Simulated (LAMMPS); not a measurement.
Size series of C (diamond structure), shape sphere, heated in steps at 6.0e+12 K/s, fast enough to overshoot.

Model: classical MD, pair style gw, file SiC.gw; code LAMMPS.

| atoms | melting temperature |
|---|---|
| 275 | about 1860 K (steps of 120 K) |
| 633 | about 2100 K (steps of 120 K) |
| 1911 | about 2340 K (steps of 120 K) |

The temperatures mark the loss of crystalline order. In the 275-atom sphere this comes before the atoms flow: at 1920 K only about 4% of them had moved over 2 Å, so it first turns amorphous rather than liquid.

Caution: the potential SiC.gw is made for SiC, not for the elements.

Caution: at ambient pressure real C sublimes or decomposes before or as it melts, so this liquid is the model's.

Caution: in nature this polymorph isn't the stable one over the whole range of temperature at this pressure, and short runs keep a crystal in its starting form.
